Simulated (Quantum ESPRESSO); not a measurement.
## σxx against uniaxial strain in diamond-structure C (space group 227): C11 (Quantum ESPRESSO, PBE)

```
C
1.0
    0.00000     1.78651     1.78651
    1.75972     0.00000     1.78651
    1.75972     1.78651     0.00000
C
2
Direct
  0.50000   0.50000   0.50000
  0.75000   0.75000   0.75000
```

Method: PBE, PSlibrary PAW (PBE) pseudopotentials (plane waves; Quantum ESPRESSO). Settings: ecutwfc = 58 Ry; ecutrho = 464 Ry; occupations = smearing; smearing = fermi-dirac; degauss = 0.000734986 Ry; potentials = {C: C.pbe-n-kjpaw_psl.1.0.0.UPF}; K_POINTS = automatic 18 18 18 0 0 0; conv_thr = 1e-10 Ry; mixing_beta = 0.4. The cell above is the first row's. The rows stretch one cube axis (x) by the strain ε and hold the other two. Stress is positive in tension. In all rows fractional positions and the k mesh are held.

```csv
ε (%),σxx (GPa)
-1.5,-15.69
-1.0,-10.26
-0.5,-4.90
0.0,0.39
0.5,5.62
1.0,10.77
1.5,15.85
2.0,?
```

Q: Fit σxx against ε with a parabola, and predict the withheld value at ε = 2.0.

A: Least squares gives σxx = 0.393 + 10.5143·ε - 0.1390·ε². Residuals (row less fit): 0.001, 0.000, -0.001, -0.003, 0.005, 0.002, -0.002; standard error 0.003 (degrees of freedom: 4). The slope at ε = 0, 10.5143 GPa per cent, gives C11 ≈ 100 × 10.5143 = 1051 GPa, for the static lattice. At the withheld row, σxx = 0.393 + 10.5143 × 2.0 - 0.1390 × 2.0² = 20.866 GPa. The calculation gives 20.87 GPa, which the fit meets to the printed digits. The row lies outside the fitted rows, so this is an extrapolation. From the scatter of the fitted rows alone, a prediction at this place has a standard error of 0.006 GPa, so the miss is 0.7 times that.

Carrying the step between the two nearest rows on in a straight line would have given 20.93, off by 0.06; series whose last step already gives the withheld value aren't shown. The reference cell has the volume at which an earlier scan in this program and functional put its minimum by a fit. The runs keep the symmetry of the cell, so they don't test it for distortions. The unstrained cell stands at a pressure of -0.39 GPa, and the constants belong to that pressure. By symmetry this strain leaves no force on the atoms; the largest in the rows is 0.000 eV/Å. Cutoffs and mesh are single choices, not tested for convergence of this quantity. Series with a scatter that would blur these digits, or in which a gap closes, are not shown. Strain series were run only where this level's volume lies within 10 % of a first guess from the measured size.
